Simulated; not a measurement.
A calculation on L1₀ (CuAu-type) CoPt returned lattice constant a 2.668 Å, lattice parameter c 3.681 Å, magnetic moment on the Co site 1.90 μB.

For reference: lattice constant a 2.694 Å (measured, temperature not stated, no zero-point or thermal correction, P4/mmm two-atom cell, a_fct/√2; as tabulated in Karoui et al. (2013), arXiv:1204.5845); lattice parameter c 3.707 Å (measured, temperature not stated, no zero-point or thermal correction; as tabulated in Karoui et al. (2013), arXiv:1204.5845).

### Question
Which level of theory produced these numbers?
(A) PBE-D3(BJ)
(B) rVV10
(C) LC-ωPBE
(D) B3LYP (VWN-RPA form)

### Answer
A, PBE-D3(BJ)

The others give: B3LYP (VWN-RPA form) 2.837 Å, 3.665 Å, 2.39 μB; rVV10 2.718 Å, 3.750 Å, 1.92 μB; LC-ωPBE 2.662 Å, 3.681 Å, 2.34 μB.

Unless a cell is named, each level is at its own relaxed cell (B3LYP (VWN-RPA form) 14.75, LC-ωPBE 13.04, PBE-D3(BJ) 13.10, rVV10 13.85 Å³/atom).

Spin-polarised runs: B3LYP (VWN-RPA form) (parallel moments), rVV10 (parallel moments), LC-ωPBE (parallel moments), PBE-D3(BJ) (parallel moments).

The program's density-functional and Hartree–Fock values are scalar-relativistic unless marked +SOC, with PAW data made under PBE.
